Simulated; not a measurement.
A structure of alpha cristobalite strained to diamond (strained as in a stack) off equilibrium:

```yaml
crystal:
  lattice:
    - [5.05093, 0.00000, 0.00000]
    - [0.00000, 5.05093, 0.00000]
    - [0.00000, 0.00000, 7.12123]
  atoms:
    - { symbol: Si, position: [0.79394, 0.20606, 0.75000] }
    - { symbol: Si, position: [0.20606, 0.79394, 0.25000] }
    - { symbol: Si, position: [0.70606, 0.70606, 0.50000] }
    - { symbol: Si, position: [0.29394, 0.29394, 0.00000] }
    - { symbol: O, position: [0.59362, 0.25885, 0.92429] }
    - { symbol: O, position: [0.74115, 0.40638, 0.57571] }
    - { symbol: O, position: [0.40638, 0.74115, 0.42429] }
    - { symbol: O, position: [0.75885, 0.90638, 0.67429] }
    - { symbol: O, position: [0.24115, 0.09362, 0.17429] }
    - { symbol: O, position: [0.09362, 0.24115, 0.82571] }
    - { symbol: O, position: [0.25885, 0.59362, 0.07571] }
    - { symbol: O, position: [0.90638, 0.75885, 0.32571] }
```

These are PBE (plane waves to 420 eV, PAW) values and carry that method's errors. Spin–orbit coupling is left out. Its k-point mesh 5×5×4, Fermi–Dirac width 0.01 eV.

Task: What forces act on the atoms (eV/Å, in the order given), and what is the pressure?

Result: 
```json
[
 {"atom": "Si1", "Fx": "-0.118", "Fy": "0.118", "Fz": "0.000"},
 {"atom": "Si2", "Fx": "0.118", "Fy": "-0.118", "Fz": "0.000"},
 {"atom": "Si3", "Fx": "0.118", "Fy": "0.118", "Fz": "0.000"},
 {"atom": "Si4", "Fx": "-0.118", "Fy": "-0.118", "Fz": "0.000"},
 {"atom": "O5", "Fx": "0.201", "Fy": "-0.021", "Fz": "-0.059"},
 {"atom": "O6", "Fx": "0.021", "Fy": "-0.201", "Fz": "0.059"},
 {"atom": "O7", "Fx": "-0.201", "Fy": "0.021", "Fz": "-0.059"},
 {"atom": "O8", "Fx": "-0.021", "Fy": "-0.201", "Fz": "-0.059"},
 {"atom": "O9", "Fx": "0.021", "Fy": "0.201", "Fz": "-0.059"},
 {"atom": "O10", "Fx": "0.201", "Fy": "0.021", "Fz": "0.059"},
 {"atom": "O11", "Fx": "-0.021", "Fy": "0.201", "Fz": "0.059"},
 {"atom": "O12", "Fx": "-0.201", "Fy": "-0.021", "Fz": "0.059"}
]
```

Pressure: 1.54 GPa.
